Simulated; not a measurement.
## Seebeck coefficient of n-type hexagonal diamond (C, P6_3/mmc) against temperature

C (P6_3/mmc) as hexagonal diamond (lonsdaleite), not graphite, n-type; conventional cell a = b = 2.499 Å, c = 4.161 Å, α = β = 90.00°, γ = 120.00°. Calculation: PBE, rigid bands (plane waves, PAW, scalar-relativistic). Geometry: cell and atoms relaxed with PBEsol. Sums run over bands interpolated from the self-consistent mesh; computed gap 3.29 eV. |S| is the size of the Seebeck coefficient, averaged over directions. The electron density is held at 1e18 cm⁻³, under a fifth of N_c and over ten times the intrinsic density in every row, and the structure is held as it is at all temperatures.

| T (K) | |S| (μV/K) |
|---|---|
| 300 | 433 |
| 400 | 470 |
| 500 | 499 |
| 600 | 523 |
| 800 | 560 |
| 1000 | ? |

The 5 complete rows are fitted with a straight line in ln T, |S| against T. With u = ln T - 6.20, the rows have u = -0.49622, -0.20854, 0.01461, 0.19693, 0.48461. Means: u -0.0017220, |S| 497.0. About the means, the sum of products is 73.068 and the sum of squares of u is 0.56355; the slope is their ratio. Least squares gives |S| = 497.2 + 129.7·u. Residuals (row less fit): 0.2, -0.2, -0.1, 0.3, -0.1; standard error 0.2 (degrees of freedom: 3). With one parabolic band N_c grows as T^(3/2), which gives a slope of (3/2)·k_B/e = 129 μV/K; the fit has 129.7.

**Question.** What does the fit predict for |S| at T = 1000, and how far is the calculated value from it?

**Answer.** u = 0.70776, so |S| = 497.2 + 129.7 × 0.70776 = 589.0 μV/K. The calculation gives 589 μV/K, which the fit meets to the printed digits. The row lies outside the fitted rows, so this is an extrapolation.

Series that bend far from this form aren't tabulated. Rigid bands with a gap fixed in temperature, one relaxation time for all states and one kind of carrier; polarons and phonon drag are left out, and so is whether such doping can be reached. Spin-orbit coupling is left out.
